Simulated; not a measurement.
On C-dia (111, C face) the hole barrier is 0.45 eV under MoSi2 (110) and 1.03 eV under MoSi2 (101). The (110) film meets the diamond with a mixed Mo and Si face, the (101) film with a face of Mo alone.

Plane-wave PAW runs of the program at PBE, 420 eV, without spin–orbit coupling and spin-polarised for magnetic metals alone: periodic stacks cut from bulk faces, the metal strained to the host, one local minimum each, barriers from the potential line-up.

### Question
By thermionic emission alone, how do the saturation currents of the two p-type contacts compare at 300 K (kT = 25.85 meV)?

### Answer
J0 = A* T² exp(−φ/kT) with one A* for the host, so the ratio is exp[(1.03 − 0.45) / 0.02585] = exp(22.4), about 10^9.7 in favour of the MoSi2 (110) contact. An error of 0.1 eV in either barrier moves this by a factor of about 50, and tunnelling and image lowering are left out.
